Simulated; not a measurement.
The reference is Mg2Sn (space group Fm-3m, No. 225; a = 6.747 Å; relaxed with 0.1 eV smearing).

Structures relaxed with the program, PBEsol, PAW, cutoff 420 eV, no SOC.

Base:

Simulated powder pattern, Cu Kα1, λ = 1.54056 Å (kinematic, ideal powder, no thermal factors, no anomalous dispersion; the 8 strongest lines at most, above 2 %, up to 2θ = 90°):

```
2θ (°)  I/Imax (%)    hkl
------  ----------  -----
22.81          100  (111)
26.40           16  (200)
37.68           83  (220)
44.50           50  (311)
59.69           21  (331)
68.01           28  (422)
72.77           15  (511)
84.97           15  (531)
```

After one change:

Simulated powder pattern, Cu Kα1, λ = 1.54056 Å (kinematic, ideal powder, no thermal factors, no anomalous dispersion; the 8 strongest lines at most, above 2 %, up to 2θ = 90°):

```
2θ (°)  I/Imax (%)
------  ----------
23.16          100
26.81           16
38.27           83
45.21           50
60.69           20
69.19           27
74.06           15
86.58           15
```

Task: Name the change that was made.
A. isotropic strain +1.50 %
B. isotropic strain −3.00 %
C. isotropic strain −1.50 %
D. isotropic strain +3.00 %

Result: C, isotropic strain −1.50 %. Its volume per atom is 24.46 Å³ against 25.60 Å³, and its space group is Fm-3m (No. 225).

Whether these cells are dynamically stable was not tested.
